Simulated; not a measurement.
**A computed series for hypothetical P6_3/mmc SiSe2: element substitutions**

The reference is SiSe2 in the 2H-MoS2 type structure (space group P6_3/mmc, No. 194; a hypothetical phase, not in the database extracts checked; layered, stacked along the Cartesian z axis).

```
CELL_PARAMETERS angstrom
      3.44017     0.00000     0.00000
     -1.72008     2.97927     0.00000
      0.00000     0.00000    11.03201
ATOMIC_POSITIONS crystal
  Si 0.33333 0.66667 0.25000
  Si 0.66667 0.33333 0.75000
  Se 0.33333 0.66667 0.60797
  Se 0.66667 0.33333 0.10797
  Se 0.66667 0.33333 0.39203
  Se 0.33333 0.66667 0.89203
```

Each row replaces one element on all its sites; cell and atoms are relaxed.

Calculations: unnamed code, PBEsol-D3(BJ), PAW, cutoff 420 eV, no SOC, earlier PAW set.

```csv
change,density,c/a ratio,shortest interatomic distance
base,5.46 g/cm³,3.207,4.781 bohr
Si → Pb,8.19 g/cm³,2.895,5.477 bohr
Si → Mg,4.34 g/cm³,2.459,4.811 bohr
Se → Te,6.51 g/cm³,3.206,5.254 bohr
```

No phonon test of stability was made. As relaxed here, PbSe2, MgSe2 and SiTe2 are hypothetical phases, not in the database extracts checked. The final runs are not spin-polarised. MgSe2 kept the space group P6_3/mmc but changed shape markedly on relaxing: its shortest distance is between two Se atoms, whereas in the other rows it is the bond from Si or Pb to Se or Te.
